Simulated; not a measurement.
Terminations of the (100) surface of rock-salt TaC, measured from the surface 'clean 1x1'. Atoms come from or go to: Al: fcc Al, B: alpha boron, C: graphite, Mo: bcc Mo, Ni: fcc Ni, ferromagnetic, O: ½ O2(g), Pt: fcc Pt, Ru: hcp Ru, S: ⅛ S8(g), Ta: bcc Ta, W: bcc W, Zr: hcp Zr. ΔE is the energy of forming the row's surface from that one (negative: more stable at these reservoirs); the vacuum level's shift is aligned on the shared bottom. No zero-point or thermal terms. These are constructed structures in small cells; real faces may alloy, dewet or reconstruct in larger ones, and not all known structures of the face are among them. Slabs of six planes, plus the added layer where there is one, Fermi-Dirac smearing of 0.1 eV. Bottom of the slabs: a bare face, its two planes held. Relaxed from the named starts with such symmetry as they have, on meshes of like density; energies extrapolated to zero smearing; no spin-orbit coupling, no U. Spin-polarised runs, if any, are marked in brackets, and their order is one that fits the cell; the others ran without spin. A dash marks a value that is undefined for that row (no clear gap, or no work function of a gapped slab) or was not read reliably on its mesh.

These are PBE (plane waves to 420 eV, PAW) values and carry that method's errors.

```csv
surface,atoms added per 1x1,ΔE per 1x1 (eV),shift of the vacuum level (eV),work function (eV)
"a layer of Al, one atom over each C",+1 Al,0.15,0.70,4.39
top plane replaced by MoO,"-1 C, +1 Mo, +1 O, -1 Ta",___,-0.14,3.54
"a layer of Pt, one atom over each C",+1 Pt,0.42,1.14,4.86
"Al on half the Ta sites of the top plane, c(2x2)","+0.5 Al, -0.5 Ta",___,0.38,4.09
"a layer of Ni, one atom over each C [spin start, no net moment]",+1 Ni,0.67,0.47,4.19
"S on all C sites of the second plane (1 C–Ta, 1 S–Ta, 4 Ta–Ta bonds broke)","-1 C, +1 S",0.58,-0.15,3.52
Zr on all Ta sites of the second plane,"-1 Ta, +1 Zr",-0.46,-0.02,3.66
top plane replaced by WO,"-1 C, +1 O, -1 Ta, +1 W",0.08,0.58,4.26
B on all C sites of the top plane,"+1 B, -1 C",___,0.93,4.60
"B on half the C sites of the top plane, c(2x2)","+0.5 B, -0.5 C",___,0.40,4.09
"a layer of Mo, one atom over each C",+1 Mo,1.44,0.10,3.79
Ru on all Ta sites of the second plane,"+1 Ru, -1 Ta",2.50,0.47,4.23
```

Question: Complete the blanks.

Answer: 
- top plane replaced by MoO, ΔE per 1x1 (eV): -0.63
- Al on half the Ta sites of the top plane, c(2x2), ΔE per 1x1 (eV): 1.06
- B on all C sites of the top plane, ΔE per 1x1 (eV): -0.04
- B on half the C sites of the top plane, c(2x2), ΔE per 1x1 (eV): -0.03
